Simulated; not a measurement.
Consider the formation energy of MgB2 (P6/mmm) from the elements. Reaction: 2 B (R-3m) + Mg (hcp) → MgB2 (P6/mmm). Negative: the products are lower in energy. The value is per atom of the solid.

MgB2 (P6/mmm), 3 atoms in the cell, k-point mesh 12×12×10 on the run's own vectors.
```yaml
crystal:
  lattice:
    - [3.07746, 0.00000, 0.00000]
    - [-1.53873, 2.66516, 0.00000]
    - [0.00000, 0.00000, 3.51633]
  atoms:
    - { symbol: Mg, position: [0.00000, 0.00000, 0.00000] }
    - { symbol: B, position: [0.66667, 0.33333, 0.50000] }
    - { symbol: B, position: [0.33333, 0.66667, 0.50000] }
```

B (R-3m), 12 atoms in the cell, k-point mesh 8×8×8 on the run's own vectors. Conventional cell: a = b = 4.899 Å, c = 12.546 Å, α = β = 90.00°, γ = 120.00°.

Mg (hcp, P6₃/mmc), 2 atoms in the cell, k-point mesh 24×24×12 on the run's own vectors. Conventional cell: a = b = 3.1952 Å, c = 5.1966 Å, α = β = 90.00°, γ = 120.00°.

Computed with an electronic-structure code (plane waves, PAW), the program's default PAW set, cutoff 420 eV. The structures are at rest with PBE. Neutral cells; Fermi-Dirac smearing of at most 0.10 eV in the solids, energies taken to zero width. A dispersion term (D3(BJ), or D4 for r2SCAN) was computed beside these levels and is taken off wherever the name lacks it. No zero-point or thermal terms. No structure search was made; lower ones may exist.

Estimate the value that PBE returns for this input.

-0.13 eV/atom, for 2 B (R-3m) + Mg (hcp) → MgB2 (P6/mmm).

The program is an electronic-structure code.
